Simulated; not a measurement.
A set of cells, compared by their band gap.

Cell A: Li2MgH4 (spinel, Fd-3m), 14 atoms in the cell; this is a structure built by hand that this text hasn't matched to a measured one, k-point mesh 8×8×8 on the run's own vectors.
```
Li2MgH4
1.0
    0.00000     4.05695     4.05695
    4.05695     0.00000     4.05695
    4.05695     4.05695     0.00000
Li Mg H
4 2 8
Cartesian
  3.04271   3.04271   5.07119
  5.07119   3.04271   3.04271
  3.04271   5.07119   3.04271
  5.07119   5.07119   5.07119
  0.00000   0.00000   0.00000
  2.02848   2.02848   2.02848
  5.01091   5.01091   3.10299
  3.10299   5.01091   5.01091
  5.01091   3.10299   5.01091
  3.10299   3.10299   3.10299
  5.13147   5.13147   7.03939
  7.03939   5.13147   5.13147
  5.13147   7.03939   5.13147
  7.03939   7.03939   7.03939
```

Cell B: Li2MgH4 (Imma), 14 atoms in the cell; this is a structure built by hand that this text hasn't matched to a measured one, k-point mesh 8×8×8 on the run's own vectors.
```xyz
14
Lattice="-2.9513 -2.8660 4.0740 -2.9513 2.8660 4.0740 -5.9027 0.0000 0.0000" Properties=species:S:1:pos:R:3 pbc="T T T"
Mg    -4.4270    -1.4330     2.0370
Mg    -4.4270     1.4330     6.1110
Li    -2.9513     0.0000     4.0740
Li     0.0000     0.0000     0.0000
Li    -5.9027     1.4330     3.1326
Li    -5.9027    -1.4330     5.0154
H     -7.4871    -1.4330     3.9623
H     -4.3183    -1.4330     3.9623
H     -5.9027     0.1165     6.1496
H     -2.9513    -0.1165     2.0756
H     -4.3183     1.4330     4.1857
H     -7.4871     1.4330     4.1857
H     -5.9027    -0.1165     1.9984
H     -8.8540     0.1165     6.0724
```

All numbers come from an electronic-structure code, plane waves with PAW, the program's default PAW set, cutoff 420 eV, 500 eV for r2SCAN. The structures are at rest with PBE; other levels are single points on them. Neutral cells; Fermi-Dirac smearing of at most 0.05 eV in the solids, energies taken to zero width. The lattices are those relaxed with PBE, so at other levels the solids can be strained, which adds to the spread. No structure search was made; lower ones may exist. A dispersion term ran beside these levels; it doesn't touch the electrons. Gaps are highest filled to lowest empty Kohn-Sham level on the run's k-point mesh, states of defects and surfaces included; edges off the mesh make the true gap smaller, and under 0.08 eV counts as none.

Give the band gap (eV) at the level r2SCAN, cell by cell.


```
system           r2SCAN
------  ---------------
A       4.46 (indirect)
B       3.60 (indirect)
```

With r2SCAN the value of A exceeds that of B by 0.86 eV.

And at the other levels?


```tsv
system	PBE
A	3.90 (indirect)
B	3.04 (indirect)
```

With PBE the value of A exceeds that of B by 0.86 eV.
